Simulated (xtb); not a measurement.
xtb 6.7.1, GFN1-xTB: Ta(OEt)2(NMe2)3 (CC[O][Ta]([O]CC)([N](C)C)([N](C)C)[N](C)C), 44 atoms. The geometry is a generated start, not checked to be a minimum at this level.

```
Property                                                                                                       Result
------------------------  -------------------------------------------------------------------------------------------
method                                                                                                       GFN1-xTB
--acc                                                                                                     1 (default)
--etemp (K)                                                                                             300 (default)
detailed input (--input)  none: ANC optimiser, Lindh (1995) Hessian, microcycle=20, maxdispl=1.0, hlow=0.01 (default)
basis functions                                                                                                   126
valence electrons                                                                                                 100
```

Charge 0 and multiplicity 1 are set for this test and not shown to be the ground state.

The structure is relaxed from this start with --opt LEVEL for the levels crude, sloppy, loose, lax, normal, tight, vtight, extreme, once each. Up to the end of the extreme run atoms move by at most 1.6 Å along an axis.

Problem. Which level is enough to come within 5 meV of the tightest end point?

Solution. normal: 63 cycles against 90, ending 0.84 meV above.

```json
[
 {"level": "crude", "cycles": "4", "energy above the extreme run (meV)": "52", "gradient norm (eV/Å)": "0.27"},
 {"level": "sloppy", "cycles": "6", "energy above the extreme run (meV)": "44", "gradient norm (eV/Å)": "0.12"},
 {"level": "loose", "cycles": "9", "energy above the extreme run (meV)": "39", "gradient norm (eV/Å)": "0.12"},
 {"level": "lax", "cycles": "22", "energy above the extreme run (meV)": "27", "gradient norm (eV/Å)": "0.047"},
 {"level": "normal", "cycles": "63", "energy above the extreme run (meV)": "0.84", "gradient norm (eV/Å)": "0.048"},
 {"level": "tight", "cycles": "71", "energy above the extreme run (meV)": "0.20", "gradient norm (eV/Å)": "0.0064"},
 {"level": "vtight", "cycles": "88", "energy above the extreme run (meV)": "under 0.01", "gradient norm (eV/Å)": "0.0015"},
 {"level": "extreme", "cycles": "90", "energy above the extreme run (meV)": "—", "gradient norm (eV/Å)": "0.0014"}
]
```
